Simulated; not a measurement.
```
CELL_PARAMETERS angstrom
      1.87950    -1.88015    -4.69876
     -7.51564     0.00000     0.00094
      0.00000     7.53907    -0.00737
ATOMIC_POSITIONS crystal
  Ti 0.00529 0.50101 0.99647
  Ge 0.00870 0.00202 0.99988
  Ge 0.99157 0.49813 0.49536
  Ge 0.99050 0.99728 0.49912
  Ge 0.50843 0.37687 0.12964
  Ge 0.50950 0.87772 0.12588
  Ti 0.49471 0.37399 0.62853
  Ge 0.49130 0.87298 0.62512
  O  0.10283 0.27370 0.02510
  O  0.10397 0.77784 0.02239
  O  0.07570 0.26880 0.51818
  O  0.08207 0.77049 0.52250
  O  0.58626 0.39786 0.89927
  O  0.59793 0.89841 0.89923
  O  0.58897 0.39759 0.39658
  O  0.58723 0.89667 0.39754
  O  0.39603 0.09716 0.60261
  O  0.39717 0.60130 0.59990
  O  0.41793 0.10451 0.10250
  O  0.42430 0.60620 0.10682
  O  0.91103 0.47741 0.22842
  O  0.91277 0.97833 0.22746
  O  0.91374 0.47714 0.72573
  O  0.90207 0.97659 0.72577
```

Levels used, each named beside its values: PBE (plane waves to 420 eV, PAW); PBE with spin-orbit coupling (plane waves to 420 eV, PAW); HSE06 (plane waves to 420 eV, PAW). Geometries and values that name no level are of the first. Values not marked SOC have no spin–orbit coupling; the runs are not spin-polarised; PBE gaps are too small against experiment. Its k-point mesh 5×3×3, Fermi–Dirac width 0.01 eV. HSE06 ran on meshes of its own (3×2×2); its edges and gaps are taken over the mesh and over extra points off it, mostly where PBE has its edges.

**Question.** Give the composition and order of this alloy cell, and its volume, bond lengths and gap.

**Answer.** A 24-atom cell of (Ti,Ge)O2 started in the anatase structure, site fractions Ti 0.250, Ge 0.750, short-range order 0.00 in the first shell of the mixed sites (0 is random, a negative value favours unlike neighbours), space group P-1 at the end.
The volume per atom comes out as 11.10 Å³ and the Ge–O bonds is 1.919 Å on average, from 1.892 to 1.949 (36). The O–Ti bonds comes out as 1.955 Å on average, from 1.918 to 1.976 (12) and the PBE gap over the mesh and a search of the zone comes out as 2.70 eV (2.75 eV on the 5×3×3 mesh alone). The HSE06 gap (3×2×2 mesh) is 4.48 eV and the PBE+SOC gap over the mesh and listed points off it is 2.75 eV, with both edges on the mesh. It equals PBE's gap on the mesh alone, so spin–orbit coupling hardly changes the gap.
